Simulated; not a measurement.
Output of a run (abridged):

```
WARN the atoms were moved onto the symmetric positions of the space group found under crystal.symmetry.tolerance 1.0e-5 (fractional …
WARN basis.ecutwfc = 420 eV, the default
WARN dft: RAYON_NUM_THREADS=1 ignored (pool sized by the plan → 1); use --threads N
Pseudopotentials: kind: paw
Pseudopotential: Pd, paw, valence charge 18
Crystal: 12 atoms, lattice volume = 498.450 Å³
Basis set: ecut = 420 eV, 9757 PW (Γ), exchange–correlation on 80×80×250 points (8 copies of the dense FFT grid, shifted against one another)
Bands: 130, of which v1, the nominal top of the filled ones, is band 108 counted from 1 (107 counted from 0)
Symmetry: 24 space group operations
k-points: 8 of 49 (time reversal used)
Initial density: superposition of atomic densities (neutral atoms: chi_scale 0, normalization atom)
Initial wavefunctions: pseudopotential atomic-orbital guess
Eigensolver: davidson
Functional: x = pbe(κ = 0.804, μ = 0.2195149727645171), c = pbe(β = 0.06672455060314922)
SCF iter   1: F=—  HF=-83681.982354 eV  |F-HF|=—  |Δ(HF+E_count)|=         —  Δρ=9.76e-2  dr2=5.73e1  ethr=3.10e-3  p=0.000 e·Å  D=3.23e-10 V/Å  ΔV_dip=-0.00 eV  dr2_dipole=5.32e-8  V_vac-E_F(+/−)=2.70/2.70 eV  ⟨swp⟩=6.4  Hψ=3898  notcnv=0  defer=17
all-band conjugate gradients solve this SCF's bands
efield: sawtooth ramp at fractional position 0.9500 (placed from the atoms, in the widest stretch of the axis that holds none …
preconditioner: auto → LDOS
SCF iter   2: F=—  HF=-83696.322874 eV  |F-HF|=—  |Δ(HF+E_count)|=    1.43e1  S|Δr|=    0.00e0  Δρ=1.43e-1  dr2=9.59e1  ethr=3.10e-3  p=0.006 e·Å  D=2.05e-3 V/Å  ΔV_dip=-0.04 eV  dr2_dipole=1.20e-5  V_vac-E_F(+/−)=10.39/10.43 eV  ⟨swp⟩=4.0  Hψ=2791  [...]
SCF iter   3: F=—  HF=-83671.756912 eV  |F-HF|=—  |Δ(HF+E_count)|=    2.46e1  S|Δr|=    0.00e0  Δρ=3.60e-2  dr2=7.24e0  ethr=3.10e-3  p=0.002 e·Å  D=6.38e-4 V/Å  ΔV_dip=-0.01 eV  dr2_dipole=2.97e-5  V_vac-E_F(+/−)=7.18/7.19 eV  ⟨swp⟩=3.0  Hψ=2653  [...]
SCF iter   4: F=—  HF=-83670.215432 eV  |F-HF|=—  |Δ(HF+E_count)|=    1.54e0  S|Δr|=    0.00e0  Δρ=5.61e-3  dr2=6.78e-1  ethr=3.10e-3  p=-0.000 e·Å  D=-2.65e-5 V/Å  ΔV_dip=0.00 eV  dr2_dipole=5.25e-5  V_vac-E_F(+/−)=5.37/5.37 eV  ⟨swp⟩=2.1  Hψ=1728  [...]
SCF iter   5: F=—  HF=-83670.191126 eV  |F-HF|=—  |Δ(HF+E_count)|=   2.43e-2  S|Δr|=    0.00e0  Δρ=4.72e-3  dr2=2.19e-1  ethr=3.14e-4  p=-0.000 e·Å  D=-6.86e-5 V/Å  ΔV_dip=0.00 eV  dr2_dipole=5.96e-5  V_vac-E_F(+/−)=5.30/5.30 eV  ⟨swp⟩=2.0  Hψ=1472  [...]
SCF iter   6: F=—  HF=-83670.186835 eV  |F-HF|=—  |Δ(HF+E_count)|=   4.29e-3  S|Δr|=    0.00e0  Δρ=1.91e-3  dr2=1.11e-1  ethr=1.02e-4  p=-0.000 e·Å  D=-1.96e-5 V/Å  ΔV_dip=0.00 eV  dr2_dipole=1.11e-5  V_vac-E_F(+/−)=5.15/5.15 eV  ⟨swp⟩=2.2  Hψ=1321  [...]
SCF iter   7: F=—  HF=-83670.181276 eV  |F-HF|=—  |Δ(HF+E_count)|=   5.56e-3  S|Δr|=    0.00e0  Δρ=1.19e-3  dr2=1.83e-2  ethr=5.13e-5  p=0.000 e·Å  D=1.08e-5 V/Å  ΔV_dip=-0.00 eV  dr2_dipole=4.49e-7  V_vac-E_F(+/−)=5.17/5.17 eV  ⟨swp⟩=1.5  Hψ=1023  [...]
SCF iter   8: F=—  HF=-83670.180909 eV  |F-HF|=—  |Δ(HF+E_count)|=   3.67e-4  S|Δr|=    0.00e0  Δρ=3.39e-4  dr2=1.16e-3  ethr=8.46e-6  p=-0.000 e·Å  D=-8.95e-6 V/Å  ΔV_dip=0.00 eV  dr2_dipole=8.47e-7  V_vac-E_F(+/−)=5.18/5.18 eV  ⟨swp⟩=1.6  Hψ=1032  [...]
SCF iter   9: F=—  HF=-83670.180874 eV  |F-HF|=—  |Δ(HF+E_count)|=   3.58e-5  S|Δr|=    0.00e0  Δρ=7.52e-5  dr2=6.35e-5  ethr=5.38e-7  p=0.000 e·Å  D=5.26e-6 V/Å  ΔV_dip=-0.00 eV  dr2_dipole=4.11e-7  V_vac-E_F(+/−)=5.20/5.20 eV  ⟨swp⟩=2.0  Hψ=1347  [...]
SCF iter  10: F=—  HF=-83670.180826 eV  |F-HF|=—  |Δ(HF+E_count)|=   4.73e-5  S|Δr|=    0.00e0  Δρ=2.05e-5  dr2=4.86e-6  ethr=2.94e-8  p=-0.000 e·Å  D=-9.32e-6 V/Å  ΔV_dip=0.00 eV  dr2_dipole=3.32e-7  V_vac-E_F(+/−)=5.20/5.20 eV  ⟨swp⟩=2.0  Hψ=1497  [...]
SCF iter  11: F=—  HF=-83670.180827 eV  |F-HF|=—  |Δ(HF+E_count)|=   3.60e-7  S|Δr|=    0.00e0  Δρ=9.38e-6  dr2=7.63e-7  ethr=2.25e-9  p=0.000 e·Å  D=5.92e-6 V/Å  ΔV_dip=-0.00 eV  dr2_dipole=5.25e-8  V_vac-E_F(+/−)=5.21/5.21 eV  ⟨swp⟩=2.0  Hψ=1413  [...]
SCF iter  12: F=—  HF=-83670.180827 eV  |F-HF|=—  |Δ(HF+E_count)|=   1.75e-8  S|Δr|=    0.00e0  Δρ=2.83e-6  dr2=1.67e-7  ethr=3.53e-10  p=-0.000 e·Å  D=-2.09e-6 V/Å  ΔV_dip=0.00 eV  dr2_dipole=3.34e-8  V_vac-E_F(+/−)=5.21/5.21 eV  ⟨swp⟩=3.2  Hψ=1829 [...]
SCF iter  13: F=-83670.180827 eV  HF=-83670.180827 eV  |F-HF|=5.09e-8  |Δ(HF+E_count)|=   7.20e-8  S|Δr|=    0.00e0  Δρ=1.61e-6  dr2=5.38e-8  ethr=4.63e-11  p=-0.000 e·Å  D=-2.05e-7 V/Å  ΔV_dip=0.00 eV  dr2_dipole=1.65e-8  V_vac-E_F(+/−)=5.21/5.21 [...]
SCF 1 converged in 13 iterations: F = -83670.180827 eV  dr2 = 5.38e-8
SCF converged after 13 iterations
Stability not checked (fill_not_monotonic)
Free energy (F): -83670.180827 eV
Harris-Foulkes:  -83670.180827 eV  (|F-HF|=5.09e-8)
Internal energy: -83670.207128 eV  (E = F + TS)
E sigma→0 (E₀):  -83670.189594 eV
Entropy (-TS):   0.026302 eV (2.192 meV/atom)
Fermi energy:    3.603428 eV
Dipole field:    D = -0.000110 V/Å  (p = -0.000302 e·Å, saw-weighted, corrected)
Work function:   Φ+ = 5.2061 eV   Φ− = 5.2041 eV
Levels:          The Fermi level and band energies are counted from a zero that moves with the ramp; work functions are not
--- Per-component energies (eV) ---
  E_band       = -5053.675261
  E_kinetic    = 5376.446207
  E_local      = -226384.243126  (includes V_loc(G=0)·N_el)
  E_nonlocal   = 4453.536223
  E_hartree    = 109357.739441
  E_xc         = -1651.601452
  E_vxc        = -2087.089945  (∫ρ·V_xc dr)
  E_paw        = -45735.098458  (= ΣΔE_a)
  E_vpaw       = -5127.818719  (= ΣTr[D̂ρ^β])
  E_aug_tail   = 0.002882  (compensation charges beyond the density's cutoff)
  E_efield     = 0.000000  (sawtooth field / dipole correction)
  E_vefield    = 0.000000  (∫n·V_field dr)
  E_ewald      = 70913.011154
  E_smearing   = 0.026302  (= −TS)
  E_closure    = -0.000000  (closes the sum)
  Σ components = -83670.180827   (vs F -83670.180827, Δ=0.00e0)
--- Forces (eV/Å), atoms counted from 1 ---
  atom   1  Pd    -0.00000000     0.00000000    -0.08913536
  atom   2  Pd    -0.00000000     0.00000000    -0.08913536
  atom   3  Pd    -0.00000000     0.00000000    -0.08913536
  atom   4  Pd     0.00000000     0.00000000    -0.08913536
  atom   5  Pd     0.00000000    -0.00000000    -0.00054063
  atom   6  Pd     0.00000000    -0.00000000    -0.00054063
  atom   7  Pd     0.00000000    -0.00000000    -0.00054063
  atom   8  Pd     0.00000000    -0.00000000    -0.00054063
  atom   9  Pd     0.00000000    -0.00000000     0.08967743
  atom  10  Pd     0.00000000    -0.00000000     0.08967743
  atom  11  Pd     0.00000000    -0.00000000     0.08967743
  atom  12  Pd     0.00000000    -0.00000000     0.08967743
  max |Σ_I F_I| component: 5.81e-6 eV/Å
--- Band table (eV; the first three rows and the last of 8) ---
  k-point 0: bands = ["-80.4091", "-80.3780", "-80.3780", "-80.3780", "-80.0250", "-80.0242", "-79.9941", "-79.9941", "-79.9941", "-79.9940", "-79.9940", "-79.9940", "-46.2640", "-46.2640", "-46.2640", "-46.1565", "-46.1287", "-46.1287", "-46.1287", [...]
  k-point 1: bands = ["-80.4076", "-80.3795", "-80.3780", "-80.3780", "-80.0234", "-80.0227", "-79.9956", "-79.9955", "-79.9941", "-79.9941", "-79.9940", "-79.9940", "-46.2564", "-46.2564", "-46.2504", "-46.1541", "-46.1277", "-46.1268", "-46.1268", [...]
  k-point 2: bands = ["-80.4033", "-80.3839", "-80.3780", "-80.3780", "-80.0192", "-80.0185", "-79.9999", "-79.9997", "-79.9941", "-79.9941", "-79.9940", "-79.9940", "-46.2366", "-46.2366", "-46.2124", "-46.1476", "-46.1275", "-46.1228", "-46.1228", [...]
  k-point 7: bands = ["-80.3938", "-80.3875", "-80.3875", "-80.3743", "-80.0097", "-80.0093", "-80.0035", "-80.0035", "-80.0032", "-80.0032", "-79.9905", "-79.9904", "-46.2013", "-46.1648", "-46.1648", "-46.1598", "-46.1347", "-46.1280", "-46.1280", [...]
```

The structure:

```xyz
12
Lattice="5.5742 0.0000 0.0000 2.7871 4.8274 0.0000 0.0000 0.0000 18.5233" Properties=species:S:1:pos:R:3 pbc="T T T"
Pd     5.9923     3.4597     7.0000
Pd     1.8116     1.0459     7.0000
Pd     4.5988     1.0459     7.0000
Pd     3.2052     3.4597     7.0000
Pd     3.2052     1.8505     9.2617
Pd     7.3859     4.2642     9.2617
Pd     4.5988     4.2642     9.2617
Pd     5.9923     1.8505     9.2617
Pd     0.4181     0.2414    11.5233
Pd     4.5988     2.6551    11.5233
Pd     1.8116     2.6551    11.5233
Pd     3.2052     0.2414    11.5233
```

Write an input that gives this output.

Other spellings and defaults could give the same log, and not every line can be read from it. The input that was run (DFT, PBE, plane waves, PAW files):

Input:
```yaml
# Pd
crystal:
  lattice:
    - [5.574246, 0.000000, 0.000000]
    - [2.787123, 4.827439, 0.000000]
    - [0.000000, 0.000000, 18.523300]
  atoms:
    - { symbol: Pd, position: [0.716667, 0.716667, 0.377902] }
    - { symbol: Pd, position: [0.216667, 0.216667, 0.377902] }
    - { symbol: Pd, position: [0.716667, 0.216667, 0.377902] }
    - { symbol: Pd, position: [0.216667, 0.716667, 0.377902] }
    - { symbol: Pd, position: [0.383333, 0.383333, 0.500003] }
    - { symbol: Pd, position: [0.883333, 0.883333, 0.500003] }
    - { symbol: Pd, position: [0.383333, 0.883333, 0.500003] }
    - { symbol: Pd, position: [0.883333, 0.383333, 0.500003] }
    - { symbol: Pd, position: [0.050000, 0.050000, 0.622098] }
    - { symbol: Pd, position: [0.550000, 0.550000, 0.622098] }
    - { symbol: Pd, position: [0.050000, 0.550000, 0.622098] }
    - { symbol: Pd, position: [0.550000, 0.050000, 0.622098] }
kpoints:
  mp_grid: { grid: [7, 7, 1] }
hamiltonian:
  xc: pbe
  pseudopotentials: { paw: { folder: ./paw }, kind: paw }
efield:
  axis: 3
  dipole_correction: true
scf:
  occupations: { method: cold, width: 0.1 }
output:
  forces: true
  eigenvalues: true
```

The starting cell comes from a database of computed structures (which also holds hypothetical and non-ambient phases and stackings), without a prior relaxation at this level. The slab is cut from that crystal, and its faces are unrelaxed. Its lattice was rescaled in the plane by a random factor within 2.5 % of one. Spin polarisation is off.

The program is a quantum-chemistry and plane-wave code.
